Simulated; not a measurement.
CaF2 (Pnma, No. 62, 12 atoms in the cell; start mp-10464; a measured phase of this formula has another space group), treated with r²SCAN (PAW).

Run with plane-wave cutoff 560 eV, 6×10×6 k mesh (along the axes of the cell as run), Fermi–Dirac smearing 0.01 eV, scalar-relativistic PAW data made under PBE.

Cell (relaxed with PBEsol):

Space group Pnma (No. 62); a = 5.9036 Å, b = 3.5640 Å, c = 6.9519 Å, α = 90.00°, β = 90.00°, γ = 90.00°

```csv
atom,site,symmetry,x,y,z
Ca,4c,.m.,0.2495,0.7500,0.3916
F,4c,.m.,0.4816,0.2500,0.1628
F,4c,.m.,0.1421,0.7500,0.0756
```

Question: Predict the band gap.

Answer: 
* **band gap**: 8.80 eV (direct)

Note: cell and atoms aren't relaxed at this level (largest force component 0.06 eV/Å, pressure 1.0 GPa).

A start named mp-… is a Materials Project structure, which need not be a measured phase.

The program is a first-principles code.
